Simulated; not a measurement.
# Migration barriers: Ir vacancy in AlIr (Pm-3m), neutral cell

Defect: Ir vacancy in AlIr (Pm-3m), neutral cell. These are PBE, PAW (plane waves to 420 eV) values and carry that method's errors.

54-site cell at the relaxed PBE lattice, a 2×2×2 k-point mesh shifted by half a step, smearing 0.10 eV, spin-restricted, no finite-size correction. Static, classical nuclei. Spin-orbit coupling is left out. Forms of the defect that were not tried may lie lower.

Barriers: single points on a 3×3×3 k-point mesh shifted by half a step at the bands' geometries (they differ from the bands' own by up to 0.48 eV, and are uncertain by about as much).

```json
[
 {"Route": "a nearby Ir atom hops onto the vacant site", "Start site over the lowest site run (eV)": "0.00", "Hop (Å)": "3.03", "Forward barrier (eV)": "4.73", "Backward barrier (eV)": "4.73", "Neighbours at the start": "4 Al at 2.58, 4 Al at 2.61; Ir at 3.00, 4 Ir at 3.01 Å", "Neighbours at the saddle": "4 Al at 2.36 Å", "Saddle order": "not checked, on a symmetry element", "Forward, on the band's own sampling (eV)": "4.25"}
]
```

Paths come from climbing-image nudged elastic band runs.  A band can be held on a symmetry element, so unchecked saddle points there may be too high.
